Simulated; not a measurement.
Functionals compared on H on the 1x1 (10-10) surface of wurtzite ZnO (cut with top plane O + Zn), one in a 2x1 cell, started at the site 'top O', in the program (plane waves, PAW). The structure was relaxed with PBE; the other rows are single points on it, each with its references at the same level. Cutoff 420 eV (500 eV for r2SCAN). The points keep PBE's geometry, so the relaxation of a polaron and the settling of charge on one site are left out.

Host crystal: wurtzite ZnO, with a band gap (PBE, scalar-relativistic without spin-orbit coupling).

Slab: 33 atoms, 9.4 Å thick at the start under the adsorbate (thin: gaps and levels are the slab's own); k 3x4x1, smearing 0.01 eV, dipole-corrected; 16 atoms held, the rest relaxed; held to the start's symmetry, so lower structures may exist; spin-polarised, no spin-orbit, no U, no dispersion correction. The starting moment vanished. At the end it is bonded to O. In PBE it is, or lies within 0.03 eV of, the lowest of the starts that converged. These notes are the PBE run's. r2SCAN: The program's check for a lower electronic state was not made. Adsorption energies are against ½ H2(g). A negative adsorption energy means that the adsorbate is more stable on the surface than in its reference.

| functional | adsorption energy (eV) | magnetic moment of the cell (μB) | rough cost of the single point |
|---|---|---|---|
| PBE | -0.01 | 0.00 | – |
| RPBE | (withheld) | 0.00 | around 6 core-minutes (rough) |
| r2SCAN | 0.21 | 0.00 | very roughly 12 core-minutes |

**Question.** Some entries are withheld; supply them.

**Answer.** 
- RPBE, adsorption energy (eV): 0.12

The program is a first-principles code.
